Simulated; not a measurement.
Reference: BP (F-43m), PBE with spin-orbit coupling, rigid bands (plane waves, PAW); axes and stresses refer to this cell.

```
CELL_PARAMETERS angstrom
      0.00000     2.26008     2.26008
      2.26008     0.00000     2.26008
      2.26008     2.26008     0.00000
ATOMIC_POSITIONS crystal
  B  0.00000 0.00000 0.00000
  P  0.25000 0.25000 0.25000
```

The hole conductivity mass is 0.43 mₑ and the Seebeck coefficient, n-type 1e19 cm⁻³ comes out as -338 μV/K. The electron conductivity mass is 0.33 mₑ.

Task: Change: biaxial stress in (001) of -4 GPa (compression positive). What happens to hole conductivity mass, Seebeck coefficient, n-type 1e19 cm⁻³, electron conductivity mass?

Result: hole conductivity mass decreases to 0.39 mₑ; Seebeck coefficient, n-type 1e19 cm⁻³ shrinks in size to -244 μV/K; electron conductivity mass moves little, to 0.33 mₑ.

Task: Change: biaxial stress in (001) of -8 GPa (compression positive). What happens to hole conductivity mass, Seebeck coefficient, n-type 1e19 cm⁻³, electron conductivity mass?

Result: hole conductivity mass decreases to 0.33 mₑ; Seebeck coefficient, n-type 1e19 cm⁻³ drops in size to -240 μV/K; electron conductivity mass moves little, to 0.33 mₑ.

Task: Change: biaxial stress in (110) of -8 GPa (compression positive). What happens to hole conductivity mass, Seebeck coefficient, n-type 1e19 cm⁻³, electron conductivity mass?

Result: hole conductivity mass shrinks to 0.32 mₑ; Seebeck coefficient, n-type 1e19 cm⁻³ falls in size to -304 μV/K; electron conductivity mass moves little, to 0.33 mₑ.

Task: Change: biaxial stress in (111) of -8 GPa (compression positive). What happens to hole conductivity mass, Seebeck coefficient, n-type 1e19 cm⁻³, electron conductivity mass?

Result: hole conductivity mass falls to 0.35 mₑ; Seebeck coefficient, n-type 1e19 cm⁻³ increases in size to -352 μV/K; electron conductivity mass moves little, to 0.34 mₑ.

Task: Change: hydrostatic pressure of -4 GPa (compression positive). What happens to hole conductivity mass, Seebeck coefficient, n-type 1e19 cm⁻³, electron conductivity mass?

Result: hole conductivity mass moves little, to 0.42 mₑ; Seebeck coefficient, n-type 1e19 cm⁻³ moves little, to -337 μV/K; electron conductivity mass moves little, to 0.33 mₑ.

Task: Change: uniaxial stress along [110] of 12 GPa (compression positive). What happens to hole conductivity mass, Seebeck coefficient, n-type 1e19 cm⁻³, electron conductivity mass?

Result: hole conductivity mass falls to 0.30 mₑ; Seebeck coefficient, n-type 1e19 cm⁻³ falls in size to -306 μV/K; electron conductivity mass moves little, to 0.33 mₑ.

Masses are for dilute carriers at 300 K, harmonic means over directions unless an axis is named. Seebeck coefficients are for the stated density at 300 K, with one relaxation time for all states and whether or not that doping can be reached. Stresses and pressures are the targets of the relaxation.  The structure type is held under load, also where the real crystal would transform.
